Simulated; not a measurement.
H on the (0001) surface of wurtzite GaN (2x2 Ga adatom at T4; a constructed slab, bottom: 3 H on 4 bottom sites), one in a cell of 36 Å², started at the site 'over Ga at depth 1.7 Å #2'

Host crystal: wurtzite GaN, with a band gap (PBE, scalar-relativistic without spin-orbit coupling).

Calculation: r2SCAN, at the PBE geometry (plane waves to 500 eV, PAW).

Model: 45-atom slab, 13.9 Å thick at the start with caps and adatoms under the adsorbate (thin: gaps and levels are the slab's own), 4x4x1 mesh, Fermi-Dirac 0.01 eV, dipole correction, single point; no symmetry held, on the structure that PBE left; spin-polarised, ending with about 0.9 μB a cell, a value that depends on the mesh; orders that need a larger cell were not tried, no spin-orbit, no U, no dispersion correction. The slab shows no gap over 0.04 eV on its mesh. The program's check for a lower electronic state was not made. At the end it is bonded to Ga. In PBE it is, or lies within 0.03 eV of, the lowest of the starts that converged; the order may differ at this level.

- energy of the end state, in which H sits on the surface but lower than the Ga adatom, against ½ H2(g) at the same level: -0.38 eV
- change of the step from the bottom to the top vacuum level, against the clean slab: 0.23 eV
- height of the binding atom over the mean of the Ga atoms within 0.3 Å of the top one (the adatom, not the Ga layer under it): -0.557 Å
- caution: the clean host was not checked against rearrangement in a larger or rattled cell

A negative adsorption energy means that the adsorbate is more stable on the surface than in its reference.
